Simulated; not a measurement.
Predicting one run from its neighbours: the energy against the vacuum, a (110) slab of PbSe (cut from a parent of space group no. 225; 8 atoms in the cell)

```
PbSe
1.0
    6.10164     0.00000     0.00000
    0.00000     4.31451     0.00000
    0.00000     0.00000    36.47180
Pb Se
4 4
Cartesian
  0.00000   1.07863  17.15732
  3.05082   3.23588  15.00001
  0.00000   1.07863  21.47179
  3.05082   3.23588  19.31459
  0.00000   3.23588  15.00001
  3.05082   1.07863  17.15732
  0.00000   3.23588  19.31459
  3.05082   1.07863  21.47179
```

Method: PBE (plane waves, PAW).

Base settings: basis.ecutwfc = 420 eV; kpoints.mp_grid.grid = 2 3 1; hamiltonian.xc = pbe; hamiltonian.pseudopotentials = {kind: paw} (the program's default PAW files); scf.occupations.method = fermi_dirac; scf.occupations.width = 0.01 eV.

The last step of the ladder, which sets the zero, is vacuum between outermost atoms (Å) = 30.0.

The starting cell has typed, rounded lattice constants, without a prior relaxation at this level. The slab is cut from that crystal, and its faces are unrelaxed. Its lattice was rescaled by up to half a per cent. Spin polarisation is off, though cut faces can carry moments; a gap of a slab can lie between surface states. Forces in the cell shown exceed 1 eV/Å.

The differences are negative here: closer images bind.

An empirical form: the interaction of two facing surfaces decays exponentially with the gap, by the tails of the wave functions or, on ionic faces, by the in-plane pattern of charges: ln|ΔF| = a + b·d. One k-point is taken across the vacuum.

| vacuum (Å) | size of F less the last step's (meV/atom) | ln of it |
|---|---|---|
| 4.0 | 18.90 | 2.939 |
| 5.0 | ? | ? |
| 6.0 | 2.06 | 0.723 |
| 7.0 | 0.74 | -0.301 |
| 8.0 | 0.27 | -1.309 |

Question: Fit the line to the 4 rows given and predict the withheld one.

Answer: Means: x̄ = 6.2500, ȳ = 0.51300. Σ(x − x̄)(y − ȳ) = -9.310 and Σ(x − x̄)² = 8.750, so b = -1.064 and a = ȳ − b·x̄ = 7.1630; the decay length is 0.94 Å. The largest residual of the fitted rows is 0.056. At x = 5.0 the line gives 1.843, that is 6.32 meV/atom. The run gave 5.83 meV/atom, a miss of 0.49 meV/atom (8 %). The table is a window of a longer ladder. The rows were chosen because the form fits them, the withheld one included, so this shows the method and is no test of the form.

Left out of this page: 7 runs of the series outside the window shown, repeating another row's setting, or not comparable.

Keys are those of the program.
